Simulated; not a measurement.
A geometry from early in the relaxation of a constructed model of the (111)A surface of 3C silicon carbide, Si-terminated, (√3x√3)R30° Sb adatom at T4 (bottom of the slab: 3 H on 3 bottom sites).

```
CELL_PARAMETERS angstrom
      4.64569     2.68219     0.00000
     -4.64569     2.68219     0.00000
      0.00000     0.00000    27.50000
ATOMIC_POSITIONS crystal
  C  0.00000 0.00000 0.33680
  C  0.33333 0.66667 0.33680
  C  0.66667 0.33333 0.33680
  Si 0.00000 0.33333 0.35979
  Si 0.33333 0.00000 0.35979
  Si 0.66667 0.66667 0.35979
  C  0.00000 0.33296 0.42867
  C  0.33296 0.00000 0.42867
  C  0.66704 0.66704 0.42867
  Si 0.00000 0.66609 0.45156
  Si 0.33391 0.33391 0.45156
  Si 0.66609 0.00000 0.45156
  C  0.00000 0.66421 0.52042
  C  0.33579 0.33579 0.52042
  C  0.66421 0.00000 0.52042
  Si 0.00000 0.00000 0.54125
  Si 0.33333 0.66667 0.54396
  Si 0.66667 0.33333 0.54396
  C  0.00000 0.00000 0.60842
  C  0.33333 0.66667 0.61351
  C  0.66667 0.33333 0.61351
  Si 0.00000 0.32703 0.63545
  Si 0.32703 0.00000 0.63545
  Si 0.67297 0.67297 0.63545
  H  0.00000 0.00000 0.29625
  H  0.33333 0.66667 0.29626
  H  0.66667 0.33333 0.29626
  Sb 0.00000 0.00000 0.71138
```

Slab: 28 atoms, 11.2 Å thick at the start with caps and adatoms (thin: gaps and levels are the slab's own); k 6x6x1, smearing 0.025 eV, dipole-corrected; one frame; start symmetry kept, larger cells not searched; no spin, no spin-orbit, no U.

Question: Which of the free atoms feel forces over three tenths of the largest in PBE run with an electronic-structure code, and what are they? Held atoms (counted from 1): 1, 2, 3, 4, 5, 6.

Answer: 

```tsv
atom	Fx (eV/Å)	Fy	Fz
C19	0.00	0.00	-1.78
Si22	0.82	-0.47	0.05
Si23	-0.82	-0.47	0.05
Si24	0.00	0.94	0.05
C20	0.00	0.00	0.76
C21	0.00	0.00	0.76
Sb28	0.00	0.00	0.76
```
